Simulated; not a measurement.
The reference is Ti in the hcp (Mg type) structure (space group P6_3/mmc, No. 194).

```cif
data_Ti2
_chemical_formula_sum 'Ti2'
_space_group_name_H-M_alt 'P 1'
_space_group_IT_number 1
_cell_length_a 2.93627
_cell_length_b 2.93627
_cell_length_c 4.63716
_cell_angle_alpha 90.000
_cell_angle_beta 90.000
_cell_angle_gamma 120.000
loop_
_space_group_symop_operation_xyz
  'x, y, z'
loop_
_atom_site_label
_atom_site_type_symbol
_atom_site_fract_x
_atom_site_fract_y
_atom_site_fract_z
_atom_site_occupancy
Ti1 Ti 0.33333 0.66667 0.75000 1
Ti2 Ti 0.66667 0.33333 0.25000 1
```

The other end (x = 1) is Hf in the hcp (Mg type) structure (space group P6_3/mmc, No. 194): 22.35 Å³/atom, gap zero.

The values are results of Kohn–Sham DFT with the r2SCAN functional, run with PAW and 500 eV plane waves, no SOC, earlier PAW set, not measurements.

Base values:

- Shortest interatomic distance = 2.872 Å
- Band gap = zero

Modification: Hf replaces 16.7 % of the Ti, ordered in a cell of 6 atoms (starting symmetry P-62m) and fully relaxed.

Tabulated Pauling electronegativity and covalent radius: Ti 1.54, 1.60 Å; Hf 1.30, 1.75 Å.

Starting cell:

```yaml
crystal:
  lattice:
    - [0.00000, 0.00000, -4.71095]
    - [-4.47449, -2.58335, 0.00000]
    - [0.00000, 5.16670, 0.00000]
  atoms:
    - { symbol: Ti, position: [0.25000, 0.00000, 0.33333] }
    - { symbol: Ti, position: [0.25000, 0.33333, 0.00000] }
    - { symbol: Ti, position: [0.25000, 0.66667, 0.66667] }
    - { symbol: Ti, position: [0.75000, 0.66667, 0.00000] }
    - { symbol: Ti, position: [0.75000, 0.00000, 0.66667] }
    - { symbol: Hf, position: [0.75000, 0.33333, 0.33333] }
```

Task: Predict the new mixing energy, shortest interatomic distance, band gap and deviation of the volume from the linear.

Result: The mixing energy comes out as +0.02 eV/atom (to 0.01 eV only: unlike meshes or grids); the shortest interatomic distance increases by 0.018 Å, from 2.872 Å to 2.890 Å; the band gap stays zero; the deviation of the volume from the linear (Vegard-type) interpolation comes out as +0.1 %.

These are small ordered cells, not random alloys; other orderings at the same x differ. Whether these cells are dynamically stable was not tested. All final runs are without spin polarisation.
